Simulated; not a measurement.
Results of r²SCAN (plane waves, PAW) for rutile ZnF2.

Numerical settings: plane-wave cutoff 500 eV, 8×8×10 k mesh (along the axes of the cell as run), gaussian smearing 0.02 eV, scalar-relativistic PAW data made under PBE.

Cell (relaxed at this level):

ZnF$_{2}$ is taken in the tetragonal space group P4₂/mnm (No. 136), the rutile structure, Pearson symbol tP6. Conventional cell: a = b = 4.7034 Å, c = 3.1268 Å, α = β = γ = 90.00°. Zn on 2a is coordinated by 6 F at 2.017–2.039 Å (octahedral). F on 4f sees 3 Zn at 2.017–2.039 Å (trigonal planar). (Neighbours: up to the widest gap in distance over summed covalent radii, below 1.35, at either atom; cation-cation and far metal-metal contacts left out.)

Question: What does this level give for the band gap?

Answer: 
band gap: 4.28 eV (on the SCF k mesh)

Measured, for comparison: band gap 7.5 ± 0.5 eV (temperature not stated, midpoint of the printed range; as tabulated in Kurzydłowski et al. (2020), arXiv:1912.01850). Computed (rounded) less measured: band gap not scored (a reference that its source doubts or gives as a wide range).

The computed numbers hold no vibrational or temperature effects.

It cost about 70 core-seconds (a rough figure) of CPU time.

The program is a code for electronic structure.
